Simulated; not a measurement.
# Effective masses and thermopower of BAs (R3m)

Input:

```
AsB
1.0
   -0.03659     2.39205     2.39205
    2.39205    -0.03659     2.39205
    2.39205     2.39205    -0.03659
B As
1 1
Direct
  0.99933   0.99933   0.99933
  0.25067   0.25067   0.25067
```

All values below come from PBE with spin-orbit coupling, rigid bands (plane waves, PAW). Condition of this run: biaxial stress in (111) of -6.4 GPa (compression positive) (the target of the relaxation). How the cell was made: cell and atoms relaxed with PBEsol, then loaded as said.

| Quantity | Value |
|---|---|
| band gap | 1.05 eV |
| electron conductivity mass (300 K, dilute) | 0.32 mₑ |
| hole conductivity mass (300 K, dilute) | 0.30 mₑ |
| effective density of states N_c (300 K) | 4.0e19 cm⁻³ |
| effective density of states N_v (300 K) | 4.9e18 cm⁻³ |
| density-of-states mass, electrons | 1.36 mₑ |
| density-of-states mass, holes | 0.34 mₑ |
| Seebeck coefficient, n-type 1e19 cm⁻³, 300 K | -336 μV/K |
| best n-type power factor at 300 K for τ = 10 fs (best axis; densities from 1e16 to 1e21 cm⁻³ tried, whether or not they can be reached) | 21 μW/(cm·K²) at 1e20 cm⁻³ |
| Seebeck coefficient, p-type 1e19 cm⁻³, 300 K | 193 μV/K |
| best p-type power factor at 300 K for τ = 10 fs (best axis; densities from 1e16 to 1e21 cm⁻³ tried, whether or not they can be reached) | 8.1 μW/(cm·K²) at 3e20 cm⁻³ |

Rigid bands; masses and Seebeck coefficients take one relaxation time τ for all states and one kind of carrier; polarons and phonon drag are left out. Geometry: cell and atoms relaxed with PBEsol.
